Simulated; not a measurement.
Model: beta-cristobalite SiO2(100) with geminal silanols, 2x2 cell, lowest Si atoms H-capped and held; cell 10.3 x 10.3 Å; in-plane lattice constant set by hand; about 5 Å thick over its heavy atoms, 20 atoms held. Computed with PBE-D3(BJ) (plane waves to 420 eV, PAW). Sampling: 1x1x1 k points. The slab states were run without spin polarisation. Slab thickness, cell and mesh are as stated and are not converged limits. Barriers come from a climbing-image nudged elastic band between relaxed ends, or a saddle search from its top (force threshold 0.05 eV/Å), without zero-point or thermal terms. The saddle order is not shown. The relaxed ends are local minima reached from one prepared geometry each.

Consider this step: HF replaces an OH group, which becomes water.

Start:

| atom | x (Å) | y (Å) | z (Å) |
|---|---|---|---|
| Si(3) | 5.301 | 5.524 | 5.748 |
| O(18) | 4.893 | 4.261 | 4.810 |
| O(19) | 5.697 | 6.831 | 4.865 |
| O(40) | 1.498 | 5.158 | 6.590 |
| O(48) | 6.607 | 5.178 | 6.691 |
| H(49) | 6.374 | 5.024 | 7.633 |
| O(50) | 4.064 | 5.867 | 6.786 |
| H(51) | 3.119 | 5.624 | 6.586 |
| F(a0) | 5.097 | 5.286 | 9.012 |
| H(a1) | 4.541 | 5.558 | 8.258 |

End:

| atom | x (Å) | y (Å) | z (Å) |
|---|---|---|---|
| Si(3) | 5.522 | 5.459 | 5.670 |
| O(18) | 4.867 | 4.257 | 4.807 |
| O(19) | 5.684 | 6.870 | 4.906 |
| O(40) | 1.727 | 5.250 | 6.482 |
| O(48) | 7.014 | 5.008 | 6.199 |
| H(49) | 7.138 | 4.061 | 6.372 |
| O(50) | 2.371 | 7.860 | 7.483 |
| H(51) | 2.180 | 6.961 | 7.128 |
| F(a0) | 4.602 | 5.721 | 6.951 |
| H(a1) | 3.332 | 7.867 | 7.608 |

### Question
Give the geometry at the top of the path.

### Answer
| atom | x (Å) | y (Å) | z (Å) |
|---|---|---|---|
| Si(3) | 5.42 | 5.46 | 5.80 |
| O(18) | 4.90 | 4.32 | 4.76 |
| O(19) | 5.66 | 6.83 | 4.90 |
| O(40) | 1.74 | 5.13 | 6.34 |
| O(48) | 6.93 | 5.37 | 6.48 |
| H(49) | 6.88 | 4.65 | 7.14 |
| O(50) | 4.07 | 6.12 | 6.79 |
| H(51) | 3.14 | 5.90 | 6.45 |
| F(a0) | 5.03 | 4.15 | 7.33 |
| H(a1) | 4.24 | 5.31 | 7.46 |
It lies 1.09 eV over the start.

The cristobalite slab is an idealised model of a hydroxylated silica surface, not a relaxed bulk phase.
